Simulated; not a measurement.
Take HgSe in the zinc blende structure (space group F-43m, No. 216; a = 6.2600 Å) as the base. Axes: x, y, z lie along the cube axes.

All numbers come from PBE/PAW, spin-orbit coupling left out.

Before the change:

```
Item                                Value
-----------------------------  ----------
Shortest interatomic distance  5.122 bohr
```

Now apply this change: uniaxial strain ε_zz = −1.00 %, all other strain components held at zero, atoms relaxed at fixed cell.

**Question.** What happens to the shortest interatomic distance?

**Answer.** The shortest interatomic distance falls by 0.017 bohr (5.122 bohr → 5.105 bohr).

**Question.** Estimate the effect on the valley order.

**Answer.** The valley order (the lowest conduction-band minima on the path, energy above the VBM, named in the base's zone) comes out as Γ 0.03 eV; L along [1-11] 1.12 eV.

With Hg present, leaving out spin-orbit coupling can change the band edges. Stability against distortions was not tested. The final runs are not spin-polarised. Gaps under 0.05 eV, about the width of the smearing, are given as zero.
